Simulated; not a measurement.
**A computed series for PbSe: carrier doping**

Take PbSe in the rock salt structure (space group Fm-3m, No. 225; a = 6.218 Å) as the base.

Carriers are added at fixed cell with a uniform background; the Fermi–Dirac width is that of 300 K.

Levels (PAW, earlier PAW set): PBE (420 eV, spin-orbit coupling left out); r2SCAN (500 eV, without spin-orbit coupling).

The base cell above is that of PBE; each level relaxes its own structures.

| case | gap between the host's bands, PBE | gap between the host's bands, r2SCAN |
|---|---|---|
| electrons 5.0×10^20 cm⁻³ | 0.43 eV | 0.66 eV |
| electrons 7.0×10^20 cm⁻³ | 0.43 eV | ___ |
| electrons 1.0×10^21 cm⁻³ | 0.42 eV | 0.66 eV |
| electrons 2.0×10^21 cm⁻³ | 0.41 eV | 0.64 eV |
| holes 5.0×10^20 cm⁻³ | 0.45 eV | ___ |
| holes 7.0×10^20 cm⁻³ | 0.46 eV | ___ |
| holes 1.0×10^21 cm⁻³ | 0.47 eV | ___ |
| holes 2.0×10^21 cm⁻³ | 0.49 eV | 0.72 eV |

Q: What belongs in the blanks?

A: 
- electrons 7.0×10^20 cm⁻³, gap between the host's bands, r2SCAN: 0.66 eV
- holes 5.0×10^20 cm⁻³, gap between the host's bands, r2SCAN: 0.68 eV
- holes 7.0×10^20 cm⁻³, gap between the host's bands, r2SCAN: 0.69 eV
- holes 1.0×10^21 cm⁻³, gap between the host's bands, r2SCAN: 0.70 eV

PBE lies below r2SCAN in every row, by 0.23 eV to 0.23 eV. Near ties aside, they put the cases in the same order.

Charged cell with a jellium background: band edges are those of the host's band count, energies are not comparable with the neutral cell, and many-body gap narrowing is missing. With Pb present, leaving out spin-orbit coupling can change the band edges. Stability against distortions was not tested.
